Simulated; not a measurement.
Consider BN in the zinc blende structure (space group F-43m, No. 216; a = 3.606 Å).

It is then changed as follows: every lattice vector is stretched by 0.88 %, atoms relaxed at fixed cell.

Levels (PAW): PBEsol (420 eV, no spin-orbit coupling); r2SCAN (500 eV, no spin-orbit coupling); HSE06 (420 eV, without spin-orbit coupling).

One geometry, relaxed with PBEsol, under each level:

Notes on the quantities. hole mass: degenerate bands, along [100].

| level | band gap | lowest conduction level above the VBM at special points | electron mass | hole mass | pressure |
|---|---|---|---|---|---|
| PBEsol | 4.27 eV | X 4.27 eV; K 6.70 eV; U 6.70 eV; Γ 8.68 eV | 0.90 mₑ along k, 0.30 mₑ across (at X) | 0.50, 0.53, 0.53 mₑ (at Γ) | -9.66 GPa |
| r2SCAN | 4.97 eV | X 4.97 eV; K 7.46 eV; U 7.46 eV; Γ 9.47 eV | 0.88 mₑ along k, 0.29 mₑ across (at X) | 0.46, 0.51, 0.51 mₑ (at Γ) | -8.62 GPa |
| HSE06 | 5.76 eV | X 5.76 eV; K 8.31 eV; U 8.31 eV; Γ 10.47 eV | – | – | – |

Single points use the geometry relaxed with PBEsol. Their cutoffs differ, which shifts pressures a little. HSE06 was sampled on its mesh, a few special points and the semilocal edge points, so its gap is an upper bound. The cells carry an imposed strain or load. Masses are band curvatures over ±0.01 Å⁻¹ around the edge. Along k means along the line from Γ to the band edge. Stability against distortions was not tested.
